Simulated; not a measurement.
AlP(110) slab, cut from zinc-blende AlP: Al48P48, 6 atomic planes, area 174 Å², cell height 21.8 Å with vacuum; both faces free, started from the bulk cut, in-plane cell fixed at 1.006 times the relaxed lattice. These are PBE (plane waves, PAW) values and carry that method's errors. Mean temperature 1222 K, 8.4 ps sampled after 3.4 ps of Langevin dynamics; k-points: Γ only; no spin polarisation or spin-orbit coupling. So thin a slab has no true bulk in its middle, and the cell admits only reconstructions that fit it.

A denser in-plane k-mesh moves the forces of one frame by 0.02 eV/Å rms. Bonds are counted up to Al-P 3.00 Å; heights count from the centre of mass.

| plane (from the bottom) | atoms | start height (Å) | mean height (Å) | spread of site heights (Å) | rms motion, normal (Å) | rms motion, in plane (Å) | in-plane shift from the start (Å) | coordination |
|---|---|---|---|---|---|---|---|---|
| 1 | Al8P8 | -4.90 | -4.75 | 0.33 | 0.24 | 0.21 | 0.24 | 3.0 |
| 2 | Al8P8 | -2.94 | -2.98 | 0.06 | 0.22 | 0.16 | 0.10 | 4.0 |
| 3 | Al8P8 | -0.98 | -0.98 | 0.04 | 0.20 | 0.15 | 0.08 | 4.0 |
| 4 | Al8P8 | 0.98 | 0.98 | 0.04 | 0.21 | 0.16 | 0.08 | 4.0 |
| 5 | Al8P8 | 2.94 | ___ | ___ | ___ | ___ | ___ | ___ |
| 6 | Al8P8 | 4.90 | ___ | ___ | ___ | ___ | ___ | ___ |

Q: Some entries are withheld; supply them.

A: 
- 6, mean height (Å): 4.75
- 6, spread of site heights (Å): 0.33
- 6, rms motion, normal (Å): 0.23
- 6, rms motion, in plane (Å): 0.20
- 6, in-plane shift from the start (Å): 0.24
- 6, coordination: 3.0
- 5, mean height (Å): 2.98
- 5, spread of site heights (Å): 0.06
- 5, rms motion, normal (Å): 0.24
- 5, rms motion, in plane (Å): 0.17
- 5, in-plane shift from the start (Å): 0.10
- 5, coordination: 4.0
